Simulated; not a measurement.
The reference is Ti3Al (space group P6_3/mmc, No. 194).

```yaml
crystal:
  lattice:
    - [5.75530, 0.00000, 0.00000]
    - [-2.87765, 4.98424, 0.00000]
    - [0.00000, 0.00000, 4.65460]
  atoms:
    - { symbol: Ti, position: [0.83025, 0.66050, 0.25000] }
    - { symbol: Ti, position: [0.16975, 0.83025, 0.75000] }
    - { symbol: Ti, position: [0.33950, 0.16975, 0.25000] }
    - { symbol: Ti, position: [0.16975, 0.33950, 0.75000] }
    - { symbol: Ti, position: [0.83025, 0.16975, 0.25000] }
    - { symbol: Ti, position: [0.66050, 0.83025, 0.75000] }
    - { symbol: Al, position: [0.33333, 0.66667, 0.25000] }
    - { symbol: Al, position: [0.66667, 0.33333, 0.75000] }
```

Cartesian axes are those of the cell as printed.

All numbers come from PBE, PAW, 420 eV (spin-orbit coupling left out), earlier PAW set.

For the base:

- Shortest interatomic distance: 2.824 Å

Modification: uniaxial stress, 1 GPa tension along x; all other stress components relax to zero.

Problem. What happens to the shortest interatomic distance?

Solution. The shortest interatomic distance increases by 0.004 Å to 2.828 Å.

Problem. Estimate the effect on the energy relative to the base.

Solution. The energy rises by 0.4 meV/atom.

Load acts through the strain it causes; cell and atoms are relaxed under it. Beyond what the load breaks, stability against distortions was not tested. The final runs are not spin-polarised.
